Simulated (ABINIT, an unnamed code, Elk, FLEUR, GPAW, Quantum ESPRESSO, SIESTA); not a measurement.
# AlNi₃ (Pm-3m, 4 atoms in the cell) computed with different codes at matched settings

Self-consistent single point.

```yaml
crystal:
  lattice:
    - [3.52869, 0.00000, 0.00000]
    - [0.00000, 3.52869, 0.00000]
    - [0.00000, 0.00000, 3.52869]
  atoms:
    - { symbol: Al, position: [0.00000, 0.00000, 0.00000] }
    - { symbol: Ni, position: [0.00000, 0.50000, 0.50000], spin: 2.0 }
    - { symbol: Ni, position: [0.50000, 0.00000, 0.50000], spin: 2.0 }
    - { symbol: Ni, position: [0.50000, 0.50000, 0.00000], spin: 2.0 }
```
(The spins are starting values, not results.)

Shared settings, as the unnamed code writes them: kpoints.mp_grid.grid = 8 8 8; scf.occupations.method = gaussian; scf.occupations.width = 0.1 eV. Potentials and cutoffs stand in the table.

```json
[
 {"code": "unnamed code", "model": "LDA (PW92), PAW files made with PBE", "pressure (GPa)": "-8.36", "size of the net moment (μB/atom)": "0.14", "cutoff": "default"},
 {"code": "Elk", "model": "LDA (PW92), all-electron FP-LAPW, Elk's shipped species files, default APW+lo basis", "pressure (GPa)": "–", "size of the net moment (μB/atom)": "0.14", "cutoff": "rgkmax 7"},
 {"code": "GPAW", "model": "LDA (Perdew-Wang 92), GPAW PAW datasets LDA (gpaw-data 1.0.1)", "pressure (GPa)": "-6.97", "size of the net moment (μB/atom)": "0.14", "cutoff": "850 eV"},
 {"code": "ABINIT", "model": "LDA (PW92), PAW (JTH v2.0 LDA PAW)", "pressure (GPa)": "-18.04", "size of the net moment (μB/atom)": "0.14", "cutoff": "30 Ha"},
 {"code": "Quantum ESPRESSO", "model": "LDA (PZ), PSlibrary PAW (LDA) pseudopotentials", "pressure (GPa)": "-8.78", "size of the net moment (μB/atom)": "0.13", "cutoff": "50 Ry"},
 {"code": "SIESTA", "model": "LDA PW92, numerical atomic orbitals DZP, PseudoDojo LDA standard norm-conserving potentials (rewritten from UPF to PSML)", "pressure (GPa)": "-7.75", "size of the net moment (μB/atom)": "0.15", "cutoff": "grid 300 Ry"},
 {"code": "FLEUR", "model": "LDA (Perdew-Zunger), all-electron FLAPW (FLEUR), scalar-relativistic valence", "pressure (GPa)": "–", "size of the net moment (μB/atom)": "0.13", "cutoff": "Kmax 4.6 1/bohr"}
]
```

A dash marks a value that a program does not give, or that is left out as unsure.

On the unnamed code's run: the moments shrank to a small part of their start, and all the other programs end at nearly the same small moment, that of a weak itinerant ferromagnet. The program warned that a starting moment was not kept.

The spread over the programs that give each value: pressure within 11.07 GPa; size of the net moment within 0.02 μB/atom.

SIESTA uses small atom-centred bases, whose incompleteness enters pressures, forces and empty levels differently from a plane-wave cutoff. Elk and FLEUR treat all electrons, but the usual bases taken here (sphere radii, linearisation, local orbitals, empty states) were not tested for convergence, so the values are no reference for the others. The unnamed code's pressure is given at a fixed set of plane waves, as the other plane-wave codes print theirs; with its correction for the finite basis it is -8.30 GPa. The same LDA comes in different parametrisations, which differ slightly. In the pressure, GPAW (by 1.60) and ABINIT (by 9.47) lie more than 1 GPa from the median of the plane-wave programs. ABINIT's offset is far too large to come from the LDA's parametrisation. It is best read as numerical (the cutoff, at a fixed set of plane waves, or the potentials), which was not tested here, and it makes up most of the spread in pressure.

The starting cell comes from a database of computed structures (which also holds hypothetical and non-ambient phases and stackings), without a prior relaxation at this level. Its lattice was rescaled by a random factor within 2.5 % of one.

Keys are those of the unnamed code.
